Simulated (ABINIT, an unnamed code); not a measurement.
An ABINIT input for a self-consistent single point of SrYMg6 (Amm2, 8 atoms in the cell) (DFT, LDA (PW92), plane waves, norm-conserving pseudopotentials (PseudoDojo nc-sr-04 LDA standard)):

```
# SrYMg6, PseudoDojo nc-sr-04 LDA standard
pp_dirpath "./"
pseudos "Sr.upf, Y.upf, Mg.upf"
acell 3*1.0 Angstrom
rprim
         5.2601400000    0.0000000000    0.0000000000
         0.0000000000    3.5463550000    5.8439350000
         0.0000000000   -3.5463550000    5.8439350000
natom 8
ntypat 3
znucl 38 39 12
typat 1 2 3 3 3 3 3 3
xred
         0.0000000000    0.5981200000    0.5981200000
         0.5000000000    0.9039300000    0.9039300000
         0.5000000000    0.3862000000    0.9421200000
         0.5000000000    0.9421200000    0.3862000000
         0.5000000000    0.4058200000    0.4058200000
         0.0000000000    0.1092500000    0.5714900000
         0.0000000000    0.5714900000    0.1092500000
         0.0000000000    0.0830800000    0.0830800000
ecut 42 Ha
occopt 3
tsmear 0.00367493
nband 52
kptopt 1
ngkpt 4 3 3
nshiftk 1
shiftk 0 0 0
nstep 50
tolvrs 1.0e-11
prtwf 0
prtden 0
```

Translate this input to the unnamed code.

This is the input that was run; spellings and numerical settings could be chosen otherwise.

Unnamed-code input:
```yaml
# SrYMg6
crystal:
  lattice:
    - [5.26014000, 0.00000000, 0.00000000]
    - [0.00000000, 3.54635500, 5.84393500]
    - [0.00000000, -3.54635500, 5.84393500]
  atoms:
    - { symbol: Sr, position: [0.00000000, 0.59812000, 0.59812000] }
    - { symbol: Y, position: [0.50000000, 0.90393000, 0.90393000] }
    - { symbol: Mg, position: [0.50000000, 0.38620000, 0.94212000] }
    - { symbol: Mg, position: [0.50000000, 0.94212000, 0.38620000] }
    - { symbol: Mg, position: [0.50000000, 0.40582000, 0.40582000] }
    - { symbol: Mg, position: [0.00000000, 0.10925000, 0.57149000] }
    - { symbol: Mg, position: [0.00000000, 0.57149000, 0.10925000] }
    - { symbol: Mg, position: [0.00000000, 0.08308000, 0.08308000] }
basis:
  ecutwfc: 30.9 Ry
kpoints:
  mp_grid: { grid: [4, 3, 3] }
hamiltonian:
  xc: lda
  pseudopotentials: { paw: { folder: ./paw }, kind: paw }
scf:
  occupations: { method: fermi_dirac, width: 0.0073 Ry }
output:
  forces: true
  eigenvalues: true
  stress: true
```

Basis, cutoffs, solver keys and any potentials are the target program's own. This input uses DFT, LDA (PW92), plane waves, PAW files made with PBE. LDA parametrisations can differ slightly between programs. The width in Ry is rounded to four decimals.

The starting cell comes from a database of computed structures (which also holds hypothetical and non-ambient phases and stackings), without a prior relaxation at this level.
